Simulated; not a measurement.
Structures of equal composition on the (111) surface of silicon (Si plane on top): (√3x√3)R30° Ge adatom at H3; (√3x√3)R30° Ge adatom at T4. The slabs share one bottom face, and each structure is named by its start. These are constructed structures in small cells; real faces may alloy, dewet or reconstruct in larger ones, and not all known structures of the face are among them. Slabs of about 13 Å, Fermi-Dirac smearing of 0.025 eV. Bottom of the slabs: H caps. Relaxed from the named starts with such symmetry as they have, on meshes of like density; energies extrapolated to zero smearing; spin only where a row says so; no spin-orbit coupling, no U. Brackets mark spin-polarised runs, whose order is one that fits the cell; their moments are per √3x√3 cell (one adatom), not per 1x1 cell. Where a second, spin-polarised start was run, the lower counts.

Calculation: r2SCAN, at the PBE geometry (plane waves to 500 eV, PAW).

**Question.** Rank these by energy per 1x1 cell (lowest first), as r2SCAN, at the PBE geometry gives it.

**Answer.** (√3x√3)R30° Ge adatom at T4 (0.000 eV [spin, 0.5 μB a cell], no gap on the mesh), (√3x√3)R30° Ge adatom at H3 (0.225 eV [spin, 0.5 μB a cell], no gap on the mesh)
